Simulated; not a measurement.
## The (10-10) surface of alpha Ga2O3 (a metastable polymorph) in its 1x1 cell (cut with top plane 4 Ga + 4 O, bottom plane 4 Ga + 4 O), outermost plane spacing 0.13 Å in the ideal cut

These are r2SCAN, at the PBE geometry (plane waves to 500 eV, PAW) values and carry that method's errors.

Slab: 90 atoms, Ga36O54, 11.9 Å thick at the start; k 5x2x1, smearing 0.025 eV, dipole-corrected; single point; on the structure that PBE left under its start's symmetry; no spin, no spin-orbit, no U.

```json
{
  "surface energy (mean of both faces)": "107 meV/Å^2",
  "ionisation potential (bulk valence edge below the top vacuum level)": "7.96 eV",
  "electron affinity (the ionisation potential less the bulk band gap)": "4.89 eV",
  "cost": "about 22 core-minutes (a rough figure)"
}
```
